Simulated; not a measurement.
Cubic perovskite SrMoO₃, treated with PBEsol-D3(BJ) (plane waves, PAW).

Numerical settings: plane-wave cutoff 520 eV, 14×14×14 k mesh, Fermi–Dirac smearing 0.05 eV, no spin polarisation, scalar-relativistic PAW data made under PBE.

Pressure at four volumes; x = ln(V/12.124 Å³). One pressure is withheld.

```
V (Å³/atom)        x  P (GPa)
-----------  -------  -------
11.396       -0.0619    14.91
12.124        0.0000     0.00
12.609        0.0392    -7.54
12.851        0.0582        ?
```

Problem. Pass a parabola P(x) through the three rows shown, estimate the bulk modulus and its pressure derivative near zero pressure, and predict the withheld pressure.

Solution. Slopes between the rows: (0.00 − (14.91))/(0.0000 − (-0.0619)) = -240.87 and (-7.54 − (0.00))/(0.0392 − (0.0000)) = -192.35 GPa. Their difference over the span 0.1011 is c = 48.52/0.1011 = 479.9 GPa, so P(x) = 14.91 + (-240.87)(x − (-0.0619)) + 479.9 (x − (-0.0619))(x − (0.0000)). At the middle row B = −dP/dx = −[-240.87 + 479.9 × 0.0619] = 211.2 GPa, and B′ = dB/dP = 2c/B = 4.5. At x = 0.0582 the parabola gives -10.66 GPa; the run gives -10.73 GPa. The Birch–Murnaghan fit to the energies at all volumes has B0 = 210 GPa and B′ = 4.5.

Note: the run has no spin polarisation, so it can have missed a magnetic state; the cell was held cubic at every volume, so it can be a saddle point above a distorted one.

The program is a quantum-chemistry and plane-wave code.
